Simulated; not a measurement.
Take PbO$_{2}$ in the rutile structure (space group P4_2/mnm, No. 136; a = 4.9983 Å, c = 3.4115 Å) as the base.

One thing is altered: cell and atoms relaxed at a pressure of 0.7 GPa.

Levels (PAW): PBEsol (420 eV, spin-orbit coupling left out); PBEsol+SOC (420 eV, spin-orbit coupling included).

The geometry is relaxed with PBEsol.

```
Item               Value
---------------  -------
PBEsol pressure  0.7 GPa
```

Q: How does going to PBEsol+SOC change the pressure?

A: The pressure shrinks by 0.4 GPa, from 0.7 GPa to 0.3 GPa.

Single points use the geometry relaxed with PBEsol. Differences between runs with and without spin-orbit coupling are approximate. Load acts through the strain it causes; cell and atoms are relaxed under it. Stability against distortions was not tested. The runs without spin-orbit coupling are not spin-polarised.
